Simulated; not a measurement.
A periodic model of amorphous Si20O46 on hcp Ru (0001): Atoms 1 to 48 are the crystal's; the lateral cell is the crystal's, and c was relaxed. No test for moments was run.

```
CELL_PARAMETERS angstrom
      8.16420     0.00000     0.00000
      0.00000     9.42721     0.00000
      0.00000     0.00000    21.27876
ATOMIC_POSITIONS crystal
  Ru 0.17239 0.05894 0.01524
  Ru 0.99623 0.32253 0.01649
  Ru 0.16305 0.55848 0.01716
  Ru 0.99037 0.80779 0.01708
  Ru 0.49628 0.06117 0.01691
  Ru 0.33307 0.30844 0.01842
  Ru 0.48771 0.56440 0.01792
  Ru 0.32735 0.80915 0.01774
  Ru 0.81725 0.05872 0.01595
  Ru 0.66166 0.31750 0.01769
  Ru 0.82540 0.55537 0.01671
  Ru 0.66228 0.81695 0.01790
  Ru 0.99604 0.14516 0.11603
  Ru 0.16108 0.39237 0.11383
  Ru 0.99387 0.64333 0.11358
  Ru 0.16007 0.89495 0.11280
  Ru 0.32716 0.14351 0.11626
  Ru 0.49341 0.39519 0.11484
  Ru 0.32855 0.64440 0.11586
  Ru 0.49437 0.89333 0.11356
  Ru 0.66232 0.14380 0.11416
  Ru 0.82818 0.39421 0.11457
  Ru 0.66212 0.64428 0.11430
  Ru 0.82971 0.89486 0.11383
  Ru 0.16209 0.05941 0.21587
  Ru 0.99471 0.31171 0.21693
  Ru 0.16121 0.56068 0.21443
  Ru 0.99586 0.81186 0.21730
  Ru 0.49548 0.06193 0.21586
  Ru 0.32788 0.31092 0.21838
  Ru 0.49528 0.56150 0.21660
  Ru 0.32597 0.81176 0.21705
  Ru 0.82918 0.06051 0.21602
  Ru 0.66127 0.31225 0.21681
  Ru 0.82842 0.56229 0.21557
  Ru 0.66371 0.81272 0.21603
  Ru 0.99553 0.14615 0.31276
  Ru 0.15765 0.40111 0.31263
  Ru 0.99984 0.64223 0.31198
  Ru 0.16596 0.89912 0.31312
  Ru 0.32863 0.14033 0.32150
  Ru 0.49284 0.38672 0.31498
  Ru 0.32703 0.64018 0.31381
  Ru 0.49683 0.88591 0.31219
  Ru 0.65695 0.14626 0.31421
  Ru 0.82670 0.39518 0.31319
  Ru 0.65962 0.64571 0.31208
  Ru 0.82517 0.89290 0.31346
  Si 0.64549 0.78420 0.58953
  Si 0.33832 0.06944 0.86828
  Si 0.33015 0.14653 0.57763
  Si 0.34029 0.42925 0.65722
  Si 0.69600 0.21007 0.56604
  Si 0.78007 0.01581 0.67735
  Si 0.15012 0.91507 0.65578
  Si 0.84958 0.82242 0.46755
  Si 0.13602 0.04476 0.45332
  Si 0.14438 0.72847 0.76908
  Si 0.26676 0.68496 0.57743
  Si 0.70156 0.48715 0.63371
  Si 0.07951 0.56226 0.46526
  Si 0.99337 0.90588 0.86704
  Si 0.69043 0.41684 0.86103
  Si 0.68789 0.08543 0.82156
  Si 0.20462 0.32235 0.79009
  Si 0.90883 0.29171 0.45536
  Si 0.33681 0.56306 0.86649
  Si 0.92250 0.46120 0.75227
  O  0.99177 0.14783 0.96519
  O  0.81147 0.18880 0.50451
  O  0.66314 0.25424 0.83625
  O  0.29424 0.68954 0.81706
  O  0.31714 0.62095 0.93947
  O  0.22849 0.82610 0.71450
  O  0.72581 0.85198 0.52647
  O  0.02570 0.17176 0.41772
  O  0.03534 0.40215 0.49019
  O  0.05774 0.58584 0.74177
  O  0.66116 0.89294 0.64875
  O  0.70996 0.05882 0.74625
  O  0.68582 0.38172 0.57355
  O  0.49819 0.22768 0.37862
  O  0.74970 0.64274 0.60774
  O  0.31264 0.30671 0.60457
  O  0.28478 0.17458 0.81153
  O  0.21455 0.43054 0.85053
  O  0.01250 0.92146 0.47544
  O  0.77802 0.15161 0.63030
  O  0.99501 0.81400 0.80231
  O  0.51915 0.00646 0.84785
  O  0.29853 0.37395 0.72720
  O  0.52483 0.48791 0.66746
  O  0.14317 0.55893 0.39093
  O  0.01201 0.31023 0.77066
  O  0.97110 0.96749 0.67873
  O  0.27311 0.04362 0.63547
  O  0.85124 0.02757 0.85754
  O  0.52163 0.50729 0.85793
  O  0.94667 0.80433 0.92541
  O  0.22950 0.62558 0.50709
  O  0.23607 0.56227 0.62992
  O  0.52130 0.12895 0.55646
  O  0.35465 0.14340 0.93915
  O  0.83361 0.43565 0.68545
  O  0.13665 0.81051 0.59472
  O  0.75050 0.85177 0.40261
  O  0.80631 0.50230 0.81127
  O  0.76067 0.41560 0.93326
  O  0.26250 0.98997 0.39878
  O  0.45327 0.74650 0.57778
  O  0.91515 0.65856 0.47096
  O  0.79885 0.37808 0.40629
  O  0.22100 0.11585 0.51487
  O  0.18518 0.95989 0.87529
```

These are PBE, scalar-relativistic without spin-orbit coupling (plane waves to 420 eV, PAW) values and carry that method's errors.

The film was packed at random, melted and quenched on the CHGNet potential while the crystal's atoms were held, annealed with the faces free, and all was then relaxed with DFT. O atoms were pushed apart under 1.9 Å during the dynamics, to hinder bonds among them. The hot cell started wider than the set density and was brought back towards it in steps. It is the lowest in DFT energy of 8 quenches. It is a model cell: composition and starting density were chosen by hand. No dispersion term was used.

Neighbours within Ru-Ru 3.21 Å, Ru-Si 2.83 Å, Ru-O 2.33 Å, Si-Si 2.60 Å, Si-O 1.90 Å, O-O 1.58 Å count as bonded. Two cations that share two anions don't count as bonded, nor two that share one unless they lie closer than Ru-Ru 3.12 Å, Ru-Si 2.75 Å, Si-Si 2.38 Å.

Question: Which bonds join crystal and film, and how many per nm² of interface (two interfaces a cell)?

Answer: Ru-O: 20 (13.0 per nm²).

Question: Give the coordination and bond lengths of the film's atoms.

Answer: 
| Property | Value |
|---|---|
| Mean coordination of Si by anions | 4.00 (20 with 4) |
| Mean coordination of O | 2.17 (38 with 2, 8 with 3) |
| Mean Si-O bond | 1.631 Å (spread 0.015 Å, 80 counted) |
| Bond angle at Si | mean 109.5°, spread 3.7° |
| Bond angle at O | mean 129.2°, spread 26.0° |

Question: How many Si atoms have 0, 1, 2, 3 and 4 or more oxygen neighbours?

Answer: 4: 20.
